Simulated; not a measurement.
Consider ZnS in the zinc blende structure (space group F-43m, No. 216; a = 5.443 Å). Axes: x, y, z lie along the cube axes.

Method: Kohn–Sham DFT with the PBE functional, run with PAW and 420 eV plane waves, scalar-relativistic without spin-orbit coupling.

Base values:

The volume per atom is 20.16 Å³. The pressure is 0.01 GPa and the valence-band top at Γ is 0.00, 0.00, 0.00 eV.

Modification: biaxial strain −2.50 %, plane normal [001], relaxed out of plane (Cartesian); in-plane vectors clamped, the third vector and the atoms free.

Question: Estimate the effect on the volume per atom, pressure and valence-band top at Γ.

Answer: The volume per atom decreases by 0.45 Å³, from 20.16 Å³ to 19.71 Å³; the pressure (mean of the normal stresses, compression positive) increases by 1.58 GPa to 1.59 GPa; the valence-band top at Γ (three highest levels, from the VBM) changes from 0.00, 0.00, 0.00 eV to 0.00, 0.00, -0.21 eV.

The levels and masses belong to the bands next to the band gap. Stability against distortions was not tested.
